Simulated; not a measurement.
GaAs (R3m), r2SCAN with spin-orbit coupling, rigid bands: Condition of this run: biaxial stress in (111) of -2.4 GPa (compression positive) (the target of the relaxation). band gap 0.61 eV, N_c = 2.45e17 cm⁻³ and N_v = 4.33e18 cm⁻³ at 300 K, conductivity masses of 0.0497 mₑ (electrons) and 0.249 mₑ (holes), both averaged over directions. Take k_BT = 0.02585 eV.

Task: Find the intrinsic carrier density and the intrinsic Fermi level.

Result: n_i = √(N_c N_v) exp(−E_g/2k_BT) = 1.03e18 × exp(−11.80) = 7.7e12 cm⁻³. The level lies (k_BT/2) ln(N_v/N_c) = 37 meV from mid-gap (positive towards the conduction band). Each 0.1 eV added to the gap lowers n_i by a factor of 6.9.

Task: What thermal injection velocity √(2k_BT/πm) limits a ballistic channel?

Result: 2.41e7 cm/s for electrons and 1.08e7 cm/s for holes, a ratio of √(m_h/m_e) = 2.24, for dilute carriers and the direction-averaged masses. Under this strain the hole mass is strongly anisotropic: holes are lighter and faster along [111], heavier and slower in the (111) plane.

Rigid, parabolic bands with the computed gap, which r2SCAN puts too low in GaAs, so that n_i comes out far too high; masses take one relaxation time for all states. Geometry: cell and atoms relaxed with PBEsol.
